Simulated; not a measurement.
System: Al-vacancy pair (Al on one host Zr site, one O site vacant) in monoclinic ZrO2 (charge state +1). Method: PBE, PAW (plane waves to 420 eV).

Cell of 96 host sites held at the relaxed PBE lattice; the Γ point alone; Fermi-Dirac width 0.01 eV, spin-restricted; finite-size errors left in. No zero-point or tunnelling terms. The charge state is imposed; whether it is stable for some Fermi level was not computed. Forms of the defect that were not tried may lie lower.

Barriers: single points on a 2×2×2 k-point mesh shifted by half a step at the bands' geometries.

The step: one O atom jumps into the vacancy from a nearby O site (Al-vacancy distance between ideal sites 2.06 → 4.59 Å) (strongly reconstructed ends). Atoms about the jump, Cartesian Å from the middle of the jump, before and after:

| atom | x0 | y0 | z0 | x1 | y1 | z1 |
|---|---|---|---|---|---|---|
| O1 | -0.41 | -0.69 | 0.57 | 0.41 | 0.69 | -0.57 |
| Zr2 | -1.40 | -0.19 | -1.23 | -1.24 | -0.01 | -1.31 |
| Zr3 | 1.34 | 0.26 | 1.21 | 1.48 | 0.44 | 1.09 |
| O4 | 0.05 | -1.44 | -1.98 | -0.01 | -1.61 | -1.91 |
| O5 | 0.07 | 1.81 | 1.74 | 0.06 | 1.77 | 1.85 |
| O6 | 2.37 | -1.26 | -0.17 | 2.43 | -1.25 | -0.18 |
| O7 | -2.31 | 1.45 | 0.03 | -2.30 | 1.47 | 0.04 |
| O8 | -2.83 | -1.24 | -0.23 | -2.44 | -1.21 | -0.07 |
| O9 | 2.70 | 1.32 | 0.15 | 3.05 | 1.32 | 0.26 |
| O10 | -1.86 | 1.38 | -2.57 | -1.88 | 1.44 | -2.64 |
| O11 | 2.00 | -1.17 | 2.51 | 1.99 | -1.11 | 2.44 |
| Zr12 | 1.73 | -2.70 | -1.60 | 1.73 | -2.71 | -1.62 |
| Zr13 | -1.63 | -2.25 | 1.44 | -1.77 | -2.43 | 1.57 |
| Zr14 | -1.63 | 2.97 | 1.45 | -1.61 | 2.97 | 1.45 |
| O15 | 0.95 | 1.82 | -3.27 | 0.96 | 1.88 | -3.37 |
| Al16 | 1.85 | 2.93 | -1.99 | 1.81 | 2.91 | -1.98 |
| O17 | -0.81 | -1.48 | 3.29 | -0.78 | -1.39 | 3.16 |
| O18 | 0.13 | 3.68 | -1.92 | 0.11 | 3.67 | -1.94 |
| O19 | 0.08 | -3.37 | 1.77 | 0.09 | -3.29 | 1.67 |
| O20 | -2.38 | -1.17 | -2.87 | -2.36 | -1.14 | -2.88 |
| Zr21 | 3.91 | -0.01 | -1.16 | 3.98 | -0.03 | -1.18 |

**Question.** Where do these atoms stand at the saddle point, and how high is it?

**Answer.** 
```
atom      x      y      z
----  -----  -----  -----
O1     0.12   0.18  -0.14
Zr2   -1.36  -0.09  -1.31
Zr3    1.49   0.39   1.19
O4    -0.03  -1.60  -1.98
O5     0.11   1.85   1.85
O6     2.46  -1.28  -0.18
O7    -2.33   1.48   0.04
O8    -2.59  -1.25  -0.12
O9     2.95   1.33   0.22
O10   -1.88   1.42  -2.63
O11    2.01  -1.14   2.48
Zr12   1.71  -2.69  -1.62
Zr13  -1.77  -2.41   1.54
Zr14  -1.60   2.96   1.46
O15    0.94   1.83  -3.30
Al16   1.83   2.93  -2.00
O17   -0.77  -1.39   3.15
O18    0.12   3.66  -1.93
O19    0.09  -3.29   1.68
O20   -2.40  -1.18  -2.91
Zr21   3.96  -0.03  -1.17
```
It lies 0.78 eV above the start and 0.13 eV above the end. The saddle point's order was not checked.
